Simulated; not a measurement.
System: interstitial Cu in wurtzite BeO (charge state +1). Computed with PBE, PAW (plane waves to 420 eV).

72-site cell at the relaxed PBE lattice, the Γ point alone, smearing 0.01 eV, spin-restricted, no finite-size correction. Static, classical nuclei. The charge state is imposed; whether it is stable for some Fermi level was not computed. Sites that were not tried may lie lower.

Barriers: single points on a 2×2×2 k-point mesh shifted by half a step along c at the bands' geometries.

The step: one Cu atom jumps by itself between two equivalent sites; the atom moves 1.48 Å along (0.54, 0.00, 0.00) of the unit cell; the moving atom starts with neighbours Be at 1.96, 2 Be at 2.20, 2 Be at 2.25; O at 1.80, 2 O at 1.99, 2 O at 2.25 Å and ends with Be at 1.96, 2 Be at 2.20, 2 Be at 2.25; O at 1.80, 2 O at 1.99, 2 O at 2.25 Å.

Task: Give the migration barrier of this step at the level PBE, PAW.

Result: 0.15 eV, the same both ways. At the saddle the moving atom has neighbours Be at 1.95, Be at 2.10; O at 1.74, O at 1.81 Å. The check of the saddle point's order was inconclusive, and it lies on a symmetry element of the cell, where a band can be held.
